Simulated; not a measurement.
**Several settings converged on Ti3Ga (P6_3/mmc, 8 atoms in the cell)**

```
CELL_PARAMETERS angstrom
      5.71530     0.00000     0.00000
     -2.85765     4.94960     0.00000
      0.00000     0.00000     4.64203
ATOMIC_POSITIONS crystal
  Ti 0.17060 0.34120 0.75000
  Ti 0.82940 0.65880 0.25000
  Ti 0.82940 0.17060 0.25000
  Ti 0.17060 0.82940 0.75000
  Ti 0.65880 0.82940 0.75000
  Ti 0.34120 0.17060 0.25000
  Ga 0.66667 0.33333 0.75000
  Ga 0.33333 0.66667 0.25000
```

Base method: LDA (PW92), default PAW files made with PBE (plane waves).

Base settings: basis.ecutwfc = 420 eV; kpoints.mp_grid.grid = 6 6 6; hamiltonian.xc = lda; hamiltonian.pseudopotentials = {kind: paw} (the program's default PAW files); scf.occupations.method = fermi_dirac; scf.occupations.width = 0.1 eV.

Core times come from one kind of shared machine, to one figure; runs under 30 s give none.

**Zone-centre phonons against the cutoff**

In this ladder: phonons.method = dfpt.

The mesh stays at the base's, so the ladder's end is converged at best in this setting alone.

Frequencies are those of the unrelaxed cell, without the LO-TO term of polar crystals.

Only quantities that move along the ladder and can be compared are tabulated.

```csv
basis.ecutwfc,highest zone-centre frequency (cm⁻¹),lowest optical frequency (cm⁻¹),core time / last (rough)
210 eV,312.1,114.5,0.3
295 eV,254.5,123.5,0.4
420 eV,256.1,122.7,0.6
505 eV,256.1,122.7,1
```

Coarsest basis.ecutwfc that holds the highest zone-centre frequency within 2 cm⁻¹ of the last step, with all finer ones: 295 eV, at about 0.4 of the last step's time; the step before is off by 56 cm⁻¹.

Coarsest basis.ecutwfc that holds the lowest optical frequency within 5 cm⁻¹ of the last step, with all finer ones: 295 eV, at about 0.4 of the last step's time; the step before is off by 8.2 cm⁻¹.

**Zone-centre phonons against the mesh**

In this ladder: phonons.method = dfpt.

Frequencies are those of the unrelaxed cell, without the LO-TO term of polar crystals.

Only quantities that move along the ladder and can be compared are tabulated.

| kpoints.mp_grid.grid | highest zone-centre frequency (cm⁻¹) | lowest optical frequency (cm⁻¹) | core time / last (rough) |
|---|---|---|---|
| 2 2 2 | 250.3 | 94.1 | 0.1 |
| 3 3 3 | 259.6 | 114.9 | 0.2 |
| 4 4 5 | 258.3 | 121.9 | 0.3 |
| 7 7 7 | 256.7 | 121.7 | 1 |

Coarsest kpoints.mp_grid.grid that holds the lowest optical frequency within 2 cm⁻¹ of the last step, with all finer ones: 4 4 5, at about 0.3 of the last step's time; the step before is off by 6.8 cm⁻¹.

State of the highest zone-centre frequency at the end of the ladder: it falls by 2.9 cm⁻¹ over the last two steps, but not steadily: the 6 6 6 mesh at the same cutoff (420 eV, in the cutoff ladder) gives 256.1 cm⁻¹, slightly below the 256.7 cm⁻¹ of 7 7 7.

On the base run: the starting cell comes from a database of computed structures (which also holds hypothetical and non-ambient phases and stackings), without a prior relaxation at this level. Its lattice was rescaled by up to half a per cent. Spin polarisation is off. In the base run, with a pressure of about -9 GPa the cell is away from its equilibrium volume at this level.

Keys are those of the program.
